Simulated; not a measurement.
Abridged output:

```
Pseudopotential: La, paw, valence charge 11
Pseudopotential: Co, paw, valence charge 17
Pseudopotential: O, paw, valence charge 6
Crystal: 10 atoms, lattice volume = 108.923 Å³
Basis set: ecut = 420 eV, 2105 PW (Γ), exchange–correlation on 72×72×72 points (8 copies of the dense FFT grid, shifted against one another)
Bands: 58, of which v1, the nominal top of the filled ones, is band 46 counted from 1 (45 counted from 0)
Symmetry: 4 space group operations
k-points: 150 of 512
Functional: x = pbesol(κ = 0.804, μ = 0.12345679012345678), c = pbesol(β = 0.046)
SCF iter   1: F=—  HF=-25879.590217 eV  |F-HF|=—  |Δ(HF+E_count)|=         —  Δρ=4.60e-2 (↑4.60e-2 ↓4.56e-2)  dr2=6.06e0  dr2_m=1.23e-1  M=2.350 μB ∫|m|=2.421 μB  β_m=0.30  ethr=3.10e-3  ⟨swp⟩=3.3  Hψ=61441  notcnv=0
spin=Collinear: Kerker preconditioning applied to the charge; magnetization (m = ρ↑ − ρ↓) channel mixes plain (no charge-response kernel on spin).
SCF iter   2: F=—  HF=-25880.255276 eV  |F-HF|=—  |Δ(HF+E_count)|=   6.65e-1  Δρ=2.88e-2 (↑2.79e-2 ↓2.88e-2)  dr2=1.49e0  dr2_m=1.65e-1  M=2.517 μB ∫|m|=2.599 μB  β_m=0.47  ethr=3.10e-3  ⟨swp⟩=2.4  Hψ=31010  notcnv=0
SCF 1 converged in 13 iterations: F = -25881.456969 eV  dr2 = 1.48e-8
Crystal: 10 atoms, lattice volume = 108.923 Å³
SCF iter   1: F=—  HF=-25881.456969 eV  |F-HF|=—  |Δ(HF+E_count)|=         —  Δρ=3.03e-6 (↑2.46e-6 ↓3.03e-6)  dr2=1.48e-8  dr2_m=9.49e-10  M=2.340 μB ∫|m|=2.467 μB  ethr=1.61e-11  ⟨swp⟩=1.0  Hψ=81645  notcnv=0
spin=Collinear: Kerker preconditioning applied to the charge; magnetization (m = ρ↑ − ρ↓) channel mixes plain (no charge-response kernel on spin).
SCF iter   2: F=—  HF=-25881.429076 eV  |F-HF|=—  |Δ(HF+E_count)|=   2.79e-2  Δρ=5.84e-3 (↑5.84e-3 ↓2.46e-3)  dr2=3.17e-2  dr2_m=1.01e-2  M=1.139 μB ∫|m|=1.218 μB  ethr=1.09e-6  ⟨swp⟩=2.0  Hψ=81565  notcnv=0
SCF converged after 13 iterations
Magnetization: 2.3403 μB (47.1701 up, 44.8299 down)
Absolute magnetization: 2.4760 μB (∫|ρ↑−ρ↓|, with the PAW one-centre terms)
Free energy (F): -25881.456969 eV
Internal energy: -25881.393999 eV  (E = F + TS)
E sigma→0 (E₀):  -25881.425484 eV
Entropy (-TS):   -0.062970 eV (-6.297 meV/atom)
Fermi energy:    14.167006 eV
--- Forces (eV/Å), atoms counted from 1 ---
  atom   1  La    -0.00000000     0.00007080    -0.00000000
  atom   2  La     0.00000000    -0.00007080     0.00000000
  atom   3  Co    -0.00000000     0.00000000    -0.00000000
  atom   4  Co    -0.00000000    -0.00000000     0.00000000
  atom   5  O     -0.00000000     0.00006033    -0.00000000
  atom   6  O      0.00000000    -0.00006033     0.00000000
  atom   7  O     -0.00001541    -0.00002195     0.00001803
  atom   8  O      0.00001541     0.00002195    -0.00001803
  atom   9  O      0.00001541    -0.00002195    -0.00001803
  atom  10  O     -0.00001541     0.00002195     0.00001803
--- Stress (GPa, compression-positive) ---
        0.002379       0.000000       0.001846
        0.000000      -0.001064      -0.000000
        0.001846      -0.000000       0.000352
  P = ⅓ Tr σ = 0.0006 GPa (0.006 kbar)
```

Question: What was computed, and what are the main results?

Answer: LaCoO$_{3}$ (orthorhombic Imma phase; ferromagnetic), 10 atoms in the cell, with PBEsol (PAW; 420 eV plane waves; spin-orbit coupling left out). The last SCF converged to F = -25881.456969 eV, or -2588.1457 eV per atom, at a pressure of 0.00 GPa. The total energy compares only with runs of the same code, potentials and settings.

The k-mesh was thinned below the usual density for a cell of low symmetry. The structure was relaxed beforehand from a triclinic (P-1) start and ended in Imma; stability was not tested. No Hubbard U is applied, and the spin state is the run's own (LaCoO3 ferromagnetic); a non-magnetic state was not compared. Real LaCoO3 is rhombohedral and, at low temperature, a non-magnetic (low-spin) insulator.
